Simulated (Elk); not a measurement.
## Variants of one calculation on Tc (P6_3/mmc, 2 atoms in the cell)

```xyz
2
Lattice="2.7117 0.0000 0.0000 -1.3558 2.3484 0.0000 0.0000 0.0000 4.3549" Properties=species:S:1:pos:R:3 pbc="T T T"
Tc     0.0000     1.5656     1.0887
Tc     1.3558     0.7828     3.2662
```

Base run A: PBE, all-electron FP-LAPW, Elk's shipped species files, default APW+lo basis run with Elk, self-consistent single point.

Its settings: xctype = 20; rgkmax = 7; stype = 3; swidth = 0.00367493 Ha; ngridk = 11 11 6; rmtscf = 0.92.

The starting cell comes from a database of computed structures (which also holds hypothetical and non-ambient phases and stackings), without a prior relaxation at this level. Its lattice was rescaled by a random factor within 2.5 % of one. Spin polarisation is off. Values depend on the basis (sphere radii, cutoffs, local orbitals), which need not be converged. Mixing (run H) can't change a fully converged energy, so differences below about 1 meV/atom, as in F and H, may be leftover self-consistency error.

ΔF is the free energy per atom less that of run A. A dash stands where there is no value to compare (another energy zero or no entropy term, no result, no spin, no clean gap, or a mesh too coarse for one). 

Run A gave: k-points 64; basis size 122; ending converged.

Runs:
- B: epspot: default → 3.7e-16 Ha; epsengy: default → 3.7e-14 Ha
- C: nempty: default → 3.5 per atom
- D: ngridk: 11 11 6 → 9 9 5
- E: lattice scaled by 0.97
- F: gmaxvr: default → 9.3 1/bohr
- G: lmaxapw: default → 7
- H: mixtype: default → 0; beta0: default → 0.4
- I: lmaxi: default → 2

### Question
What does run D change against A?

### Answer
The free energy rises by 8.8 meV/atom.

### Question
What does run G change against A?

### Answer
The free energy drops by 24.5 meV/atom.

### Question
What does run E change against A?

### Answer
The free energy goes up by 262 meV/atom.

| run | ΔF (meV/atom) | k-points | basis size | ending |
|---|---|---|---|---|
| A | 0.00 | 64 | 122 | converged |
| B | – | 64 | 122 | not converged |
| C | 0.00 | 64 | 122 | converged |
| D | 8.8 | 36 | 122 | converged |
| E | 261.8 | 64 | 116 | converged |
| F | -0.85 | 64 | 122 | converged |
| G | -24.5 | 64 | 122 | converged |
| H | -0.60 | 64 | 122 | converged |
| I | 0.00 | 64 | 122 | converged |
